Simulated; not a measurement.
GaP in the zinc blende type, held in plane at the (110) lattices named and relaxed along the normal at PBE; compressive side. Left out are strains over 5 %, unequal in-plane strains and gaps under 0.1 eV.

Values marked by level come from PBE (plane waves to 420 eV, PAW); HSE06 (plane waves to 420 eV, PAW). Geometries and values that name no level are of the first. No spin–orbit coupling; PBE gaps are too small against experiment. HSE06 ran on meshes of its own (5×4×5); its edges and gaps are taken over the mesh and over extra points off it, mostly where PBE has its edges.

| in-plane lattice of | in-plane strain (%) | HSE06 gap (eV) |
|---|---|---|
| Si -3 % | -3.610 | 1.52 |
| Si -2 % | -2.610 | 1.80 |
| Si -1 % | -1.620 | 2.05 |
| ZnS | -1.130 | withheld |
| Si | -0.6300 | 2.26 |
| AlP | 0.04000 | 2.33 |

### Question
Fit y = a + b x to the rows shown by least squares, with x the second column and y the third, and predict the withheld row.

### Answer
The fit gives a = 2.373 and b = 0.226, with a root-mean-square miss of 0.038 on the rows shown. At x = -1.130 it predicts 2.12; the run gives 2.15, a miss of -0.03.
